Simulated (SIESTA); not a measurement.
**How far to go with the SCF threshold: BN (P3m1, 4 atoms in the cell)**

```yaml
crystal:
  lattice:
    - [1.24574, -2.15768, 0.00000]
    - [1.24574, 2.15768, 0.00000]
    - [0.00000, 0.00000, 6.62670]
  atoms:
    - { symbol: B, position: [0.33333, 0.66667, 0.25755] }
    - { symbol: B, position: [0.66667, 0.33333, 0.75000] }
    - { symbol: N, position: [0.66667, 0.33333, 0.25000] }
    - { symbol: N, position: [0.33333, 0.66667, 0.75000] }
```

Method of the run: GGA PBE, numerical atomic orbitals DZP, PseudoDojo PBE standard norm-conserving potentials (rewritten from UPF to PSML) (SIESTA).

Base settings: XC.functional = GGA; XC.authors = PBE; potentials = PseudoDojo PBE standard; PAO.BasisSize = DZP; PAO.EnergyShift = 0.005 Ry; MeshCutoff = 300 Ry; kgrid.MonkhorstPack = 5 5 2; OccupationFunction = FD; ElectronicTemperature = 116.05 K; MaxSCFIterations = 150.

In this ladder: SCF.DM.Tolerance = default; SCF.DM.Converge = false; SCF.H.Converge = false; SCF.FreeE.Converge = true.

The mesh stays at the base's, so the ladder's end is converged at best in this setting alone.

Only quantities that move along the ladder and can be compared are tabulated.

The starting cell has typed, rounded lattice constants, without a prior relaxation at this level. Its lattice was rescaled by up to half a per cent. One atom was moved a little off its site on purpose. Values carry the incompleteness of an atom-centred basis. In the base run, with a pressure of about 11 GPa the cell is away from its equilibrium volume at this level. A gap is left out here, as mesh or smearing make it unsure.

Steps (SCF.FreeE.Tolerance): 1.0E-01 eV; 1.0E-02 eV; 1.0E-03 eV; 1.0E-04 eV; 1.0E-05 eV; 1.0E-06 eV; 1.0E-07 eV; 1.0E-08 eV; 1.0E-10 eV; 1.0E-12 eV.

**Question.** What is the coarsest SCF.FreeE.Tolerance that holds the forces within 0.02 eV/Å of the last step, with all finer ones?

**Answer.** 1.0E-02 eV; the step before is off by 0.035 eV/Å.

**Question.** What is the coarsest SCF.FreeE.Tolerance that holds the free energy within 2 meV/atom of the last step, with all finer ones?

**Answer.** 1.0E-02 eV; the step before is off by 4.7 meV/atom.

**Question.** What is the coarsest SCF.FreeE.Tolerance that holds the pressure within 0.1 GPa of the last step, with all finer ones?

**Answer.** 1.0E-02 eV; the step before is off by 0.72 GPa.

```csv
SCF.FreeE.Tolerance,free energy less the last step's (meV/atom),pressure (GPa),largest difference of a force vector from the last step's (eV/Å)
1.0E-01 eV,4.74,11.37,0.035
1.0E-02 eV,0.01,10.62,0.001
1.0E-03 eV,0.06,10.71,0.003
1.0E-04 eV,0.00,10.64,0.000
1.0E-05 eV,0.00,10.64,0.000
1.0E-06 eV,0.00,10.65,0.000
1.0E-07 eV,0.00,10.65,0.000
1.0E-08 eV,0.00,10.65,0.000
1.0E-10 eV,0.00,10.65,0.000
1.0E-12 eV,0.00,10.65,0.000
```
